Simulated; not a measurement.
Take Zr in the hcp (Mg type) structure (space group P6_3/mmc, No. 194; a = 3.230 Å, c = 5.179 Å; relaxed with 0.1 eV smearing) as the base. Axes: x lies along a and z along c of the hexagonal cell.

Structures relaxed with the program, PBE, PAW, cutoff 420 eV, no spin-orbit coupling.

Base:

Simulated powder pattern, Cu Kα1, λ = 1.54056 Å (kinematic, ideal powder, no thermal factors, no anomalous dispersion; the 8 strongest lines at most, above 2 %, up to 2θ = 90°):

```
2θ (°)  I/Imax (%)    hkl
------  ----------  -----
31.96           24  (100)
34.61           26  (002)
36.47          100  (101)
47.82           15  (102)
56.97           18  (110)
63.25           20  (103)
68.40           21  (112)
69.56           15  (201)
```

After one change:

Simulated powder pattern, Cu Kα1, λ = 1.54056 Å (kinematic, ideal powder, no thermal factors, no anomalous dispersion; the 8 strongest lines at most, above 2 %, up to 2θ = 90°):

| 2θ (°) | I/Imax (%) |
|---|---|
| 31.67 | 24 |
| 34.87 | 25 |
| 36.27 | 100 |
| 47.81 | 15 |
| 56.41 | 18 |
| 63.44 | 19 |
| 68.06 | 21 |
| 68.94 | 15 |

Which of these changes matches the shifts?
(A) biaxial strain +0.90 %, plane normal [001], relaxed out of plane
(B) biaxial strain −2.47 %, plane normal [001], relaxed out of plane
(C) uniaxial stress, 0.5 GPa compression along x
(D) isotropic strain −0.77 %

A, biaxial strain +0.90 %, plane normal [001], relaxed out of plane. Its volume per atom is 23.66 Å³ against 23.40 Å³, and its space group is P6_3/mmc (No. 194).

Beyond what the load breaks, stability against distortions was not tested. The final runs are not spin-polarised.
